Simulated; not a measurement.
A structure of cubic ZrO2 (1 1 0) on diamond (1 1 0) (film strained to the substrate, started from cuts of the bulks and a machine-learned relaxation) off equilibrium:

```yaml
crystal:
  lattice:
    - [5.05075, 0.00026, -0.05766]
    - [0.00013, 3.57136, 0.05575]
    - [0.69902, -0.99933, 31.73169]
  atoms:
    - { symbol: C, position: [0.09341, 0.58684, 0.08042] }
    - { symbol: C, position: [0.59397, 0.58351, 0.08014] }
    - { symbol: C, position: [0.34339, 0.35171, 0.08043] }
    - { symbol: C, position: [0.84405, 0.34949, 0.08005] }
    - { symbol: C, position: [0.34629, 0.05704, 0.04763] }
    - { symbol: C, position: [0.84515, 0.05273, 0.04732] }
    - { symbol: C, position: [0.59483, 0.86286, 0.04492] }
    - { symbol: C, position: [0.09726, 0.85720, 0.04330] }
    - { symbol: C, position: [0.58821, 0.60267, 0.16067] }
    - { symbol: C, position: [0.08823, 0.60271, 0.16065] }
    - { symbol: C, position: [0.83819, 0.35367, 0.16065] }
    - { symbol: C, position: [0.33823, 0.35351, 0.16069] }
    - { symbol: C, position: [0.84078, 0.09528, 0.12122] }
    - { symbol: C, position: [0.34097, 0.09614, 0.12115] }
    - { symbol: C, position: [0.09070, 0.84741, 0.12083] }
    - { symbol: C, position: [0.59110, 0.84760, 0.12098] }
    - { symbol: C, position: [0.08305, 0.61467, 0.24026] }
    - { symbol: C, position: [0.58307, 0.61467, 0.24028] }
    - { symbol: C, position: [0.33305, 0.36478, 0.24025] }
    - { symbol: C, position: [0.83306, 0.36478, 0.24026] }
    - { symbol: C, position: [0.33562, 0.10869, 0.20051] }
    - { symbol: C, position: [0.83560, 0.10869, 0.20051] }
    - { symbol: C, position: [0.58562, 0.85900, 0.20050] }
    - { symbol: C, position: [0.08559, 0.85897, 0.20047] }
    - { symbol: C, position: [0.57812, 0.62627, 0.31985] }
    - { symbol: C, position: [0.07807, 0.62613, 0.31983] }
    - { symbol: C, position: [0.82809, 0.37633, 0.31983] }
    - { symbol: C, position: [0.32806, 0.37645, 0.31976] }
    - { symbol: C, position: [0.83055, 0.12051, 0.28006] }
    - { symbol: C, position: [0.33055, 0.12050, 0.28004] }
    - { symbol: C, position: [0.08053, 0.87060, 0.28005] }
    - { symbol: C, position: [0.58057, 0.87058, 0.28005] }
    - { symbol: C, position: [0.07312, 0.63601, 0.39924] }
    - { symbol: C, position: [0.57347, 0.63825, 0.39955] }
    - { symbol: C, position: [0.32293, 0.38891, 0.39902] }
    - { symbol: C, position: [0.82333, 0.38742, 0.39950] }
    - { symbol: C, position: [0.32578, 0.13172, 0.35958] }
    - { symbol: C, position: [0.82549, 0.13218, 0.35967] }
    - { symbol: C, position: [0.57583, 0.88208, 0.35966] }
    - { symbol: C, position: [0.07549, 0.88277, 0.35969] }
    - { symbol: C, position: [0.56715, 0.64874, 0.47884] }
    - { symbol: C, position: [0.06919, 0.61004, 0.47386] }
    - { symbol: C, position: [0.81937, 0.40616, 0.47849] }
    - { symbol: C, position: [0.31475, 0.42696, 0.47379] }
    - { symbol: C, position: [0.81926, 0.14349, 0.43990] }
    - { symbol: C, position: [0.32187, 0.13762, 0.43984] }
    - { symbol: C, position: [0.06996, 0.90265, 0.44043] }
    - { symbol: C, position: [0.57158, 0.89775, 0.43937] }
    - { symbol: O, position: [0.44217, 0.27758, 0.58991] }
    - { symbol: O, position: [0.54826, 0.84260, 0.51777] }
    - { symbol: O, position: [0.99126, 0.76193, 0.55772] }
    - { symbol: O, position: [0.96821, 0.27184, 0.61621] }
    - { symbol: O, position: [0.42476, 0.29101, 0.71796] }
    - { symbol: O, position: [0.55840, 0.78203, 0.65566] }
    - { symbol: O, position: [0.04533, 0.78222, 0.67431] }
    - { symbol: O, position: [0.93414, 0.29278, 0.73391] }
    - { symbol: O, position: [0.41464, 0.30835, 0.83864] }
    - { symbol: O, position: [0.54968, 0.80002, 0.77901] }
    - { symbol: O, position: [0.03896, 0.80194, 0.79322] }
    - { symbol: O, position: [0.92093, 0.31068, 0.85338] }
    - { symbol: O, position: [0.44180, 0.32204, 0.96336] }
    - { symbol: O, position: [0.51927, 0.81553, 0.90310] }
    - { symbol: O, position: [0.01682, 0.82015, 0.91105] }
    - { symbol: O, position: [0.95412, 0.33334, 0.96960] }
    - { symbol: Zr, position: [0.22435, 0.77297, 0.61322] }
    - { symbol: Zr, position: [0.77320, 0.24083, 0.55172] }
    - { symbol: Zr, position: [0.22804, 0.79308, 0.73400] }
    - { symbol: Zr, position: [0.75706, 0.28401, 0.67421] }
    - { symbol: Zr, position: [0.22048, 0.81089, 0.85291] }
    - { symbol: Zr, position: [0.74408, 0.30216, 0.79437] }
    - { symbol: Zr, position: [0.22349, 0.80841, 0.96709] }
    - { symbol: Zr, position: [0.73774, 0.31937, 0.91687] }
```

Computed with PBE (plane waves to 420 eV, PAW). Scalar-relativistic, without spin–orbit coupling; the runs are not spin-polarised. Its k-point mesh 5×7×1, Fermi–Dirac width 0.05 eV.

Q: What forces act on the atoms (eV/Å, in the order given), and what is the pressure?

A: 
```
atom      Fx      Fy      Fz
----  ------  ------  ------
C1    -0.015  -0.064   0.025
C2    -0.007  -0.092   0.032
C3     0.035   0.071  -0.012
C4    -0.017   0.044   0.094
C5     0.065   0.031   0.119
C6    -0.015   0.017   0.092
C7     0.016   0.061   0.080
C8     0.001  -0.019  -0.056
C9     0.004  -0.002   0.006
C10    0.003   0.000  -0.002
C11    0.007  -0.015   0.022
C12    0.004  -0.005   0.009
C13    0.010   0.061  -0.121
C14   -0.010   0.011  -0.036
C15    0.011   0.004  -0.042
C16   -0.006  -0.009  -0.107
C17    0.003  -0.001  -0.010
C18    0.002   0.005  -0.011
C19    0.003  -0.005   0.011
C20    0.003  -0.007   0.011
C21    0.003   0.009  -0.010
C22    0.002   0.013  -0.015
C23    0.003  -0.010   0.002
C24    0.004  -0.006   0.003
C25    0.001   0.011  -0.007
C26    0.003   0.000  -0.002
C27    0.001  -0.011   0.010
C28    0.001  -0.007   0.013
C29    0.002   0.005  -0.012
C30    0.002   0.002  -0.011
C31    0.003   0.001   0.009
C32    0.002  -0.009   0.009
C33    0.009   0.044   0.151
C34    0.006   0.007   0.017
C35    0.019  -0.003   0.052
C36   -0.025   0.009  -0.008
C37   -0.004  -0.003  -0.010
C38    0.009   0.004   0.000
C39   -0.002  -0.009   0.008
C40   -0.001   0.002  -0.029
C41    0.064   0.046   0.145
C42   -0.065  -0.041   0.035
C43   -0.035   0.003  -0.133
C44    0.052   0.075  -0.089
C45    0.018  -0.081   0.110
C46    0.023  -0.104  -0.010
C47    0.018   0.071  -0.110
C48   -0.041  -0.003  -0.058
O49   -0.004  -0.024   0.046
O50   -0.017  -0.039   0.049
O51    0.021  -0.112   0.074
O52   -0.007   0.039   0.084
O53    0.056  -0.013  -0.052
O54   -0.015  -0.001  -0.020
O55   -0.081  -0.006   0.055
O56    0.042  -0.010  -0.080
O57    0.054  -0.005  -0.023
O58   -0.103  -0.010  -0.063
O59   -0.047  -0.007  -0.046
O60    0.035   0.003  -0.154
O61    0.002   0.015   0.032
O62   -0.142   0.008   0.092
O63    0.000  -0.005   0.029
O64    0.031  -0.027   0.015
Zr65  -0.049  -0.013  -0.100
Zr66   0.003   0.142  -0.160
Zr67   0.122   0.003   0.103
Zr68  -0.040   0.013  -0.040
Zr69  -0.119  -0.010   0.161
Zr70  -0.032  -0.002   0.175
Zr71  -0.173  -0.024  -0.252
Zr72   0.299  -0.018  -0.083
```

Pressure: 1.87 GPa.
